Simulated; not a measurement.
We consider polar-o ZrO2 (model structure), described by PBE-D4 (PAW).

Run with plane-wave cutoff 500 eV, 6×6×6 k mesh, gaussian smearing 0.02 eV, scalar-relativistic PAW data made under PBE.

Cell (relaxed at this level):

ZrO₂ is modelled in the orthorhombic space group Pca2₁ (No. 29), Pearson symbol oP12. Lattice parameters: a = 5.289 Å, b = 5.072 Å, c = 5.098 Å, α = 90.00°, β = 90.00°, γ = 90.00°. Zr on 4a is surrounded by 7 O at 2.037–2.269 Å. O1 on 4a is surrounded by 1 Zr at 2.037 Å and 2 Zr at 2.159–2.164 Å (trigonal planar). O2 on 4a has 2 Zr at 2.130–2.140 Å and 2 Zr at 2.266–2.269 Å. (Neighbours: up to the widest gap in distance over summed covalent radii, below 1.35, at either atom; cation-cation and far metal-metal contacts left out.)

Problem. Estimate the band gap that the calculation returns.

Solution. 
- band gap: 3.89 eV (on the SCF k mesh)

Spin–orbit coupling is not included.

Computed values are for the static lattice.

The result took roughly 5 core-minutes.

A model structure was made by putting elements into a prototype or built by hand; here it ended with the formula and space group of a phase in our tables.
